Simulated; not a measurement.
Start of a relaxation of rock-salt TaC (1 1 1) on wurtzite GaN (1 0 0) (film strained to the substrate, started from cuts of the bulks and a machine-learned relaxation; slabs Ga10N10 and C8Ta8, which can lie off the formulas), prepared with a machine-learned potential:

```
CELL_PARAMETERS angstrom
      5.24310     0.00000     0.16311
      0.00000     3.21848     0.00803
      3.42314    -0.20395    25.51743
ATOMIC_POSITIONS crystal
  Ga 0.52605 0.54026 0.08152
  Ga 0.05809 0.03328 0.04045
  N  0.90078 0.53481 0.08204
  N  0.44134 0.04072 0.04492
  Ga 0.43524 0.04030 0.19200
  Ga 0.96484 0.53795 0.15557
  N  0.81081 0.03950 0.19055
  N  0.34236 0.53902 0.15421
  Ga 0.34006 0.54374 0.30175
  Ga 0.87188 0.04180 0.26511
  N  0.71712 0.54341 0.29901
  N  0.24817 0.04212 0.26343
  Ga 0.24585 0.04941 0.41191
  Ga 0.77703 0.54704 0.37407
  N  0.62367 0.04860 0.40643
  N  0.15373 0.54746 0.37307
  Ga 0.14382 0.55548 0.52166
  Ga 0.66760 0.05374 0.48443
  N  0.50930 0.55481 0.50736
  N  0.04521 0.05384 0.48244
  C  0.98734 0.56281 0.59814
  C  0.48297 0.06329 0.60432
  C  0.58455 0.56765 0.70119
  C  0.08108 0.06771 0.70193
  C  0.17092 0.57179 0.80514
  C  0.67210 0.07162 0.80489
  C  0.75122 0.57387 0.91090
  C  0.26501 0.07446 0.90861
  Ta 0.79652 0.06482 0.64195
  Ta 0.29567 0.56511 0.64237
  Ta 0.38255 0.07005 0.74933
  Ta 0.88126 0.57031 0.74991
  Ta 0.96697 0.07378 0.85536
  Ta 0.46818 0.57285 0.85481
  Ta 0.55444 0.06970 0.95809
  Ta 0.06108 0.57680 0.95282
```

The numbers are results of PBE (plane waves to 420 eV, PAW), not measurements. Spin–orbit coupling is left out; the runs are not spin-polarised. Its k-point mesh 6×10×1, Fermi–Dirac width 0.05 eV.

Held fixed: cell quantities a, b, gamma; free forces relaxed under 0.04 eV/Å.

Task: What does it relax into, and how much energy is released?

Result: The energy falls by 2.673 eV, and the end has space group P1.

```
CELL_PARAMETERS angstrom
      5.23996    -0.00158     0.24383
     -0.00426     3.21633     0.11775
      3.82520     0.66247    25.15698
ATOMIC_POSITIONS crystal
  Ga 0.54788 0.54556 0.07862
  Ga 0.08031 0.06402 0.04156
  N  0.92219 0.54496 0.08018
  N  0.46097 0.06339 0.04244
  Ga 0.44327 0.98925 0.19113
  Ga 0.97979 0.50730 0.15490
  N  0.81935 0.98909 0.19183
  N  0.35560 0.50763 0.15393
  Ga 0.33650 0.43341 0.30299
  Ga 0.87175 0.95148 0.26665
  N  0.71234 0.43300 0.30410
  N  0.24912 0.95185 0.26567
  Ga 0.22862 0.87773 0.41466
  Ga 0.76467 0.39527 0.37894
  N  0.60346 0.87647 0.41692
  N  0.14242 0.39624 0.37711
  Ga 0.10893 0.31955 0.53142
  Ga 0.66164 0.83858 0.49138
  N  0.50020 0.31779 0.53236
  N  0.03549 0.84132 0.48780
  C  0.02274 0.78528 0.59469
  C  0.51956 0.29034 0.58756
  C  0.59402 0.73600 0.69475
  C  0.09165 0.23641 0.69438
  C  0.16727 0.68423 0.79972
  C  0.66738 0.18452 0.79918
  C  0.73402 0.63151 0.90646
  C  0.24668 0.13271 0.90400
  Ta 0.81432 0.26382 0.63797
  Ta 0.30509 0.76088 0.64411
  Ta 0.38159 0.21079 0.74622
  Ta 0.88192 0.71108 0.74570
  Ta 0.95158 0.15826 0.85219
  Ta 0.45462 0.65772 0.85326
  Ta 0.53230 0.10671 0.95655
  Ta 0.03558 0.60976 0.95038
```
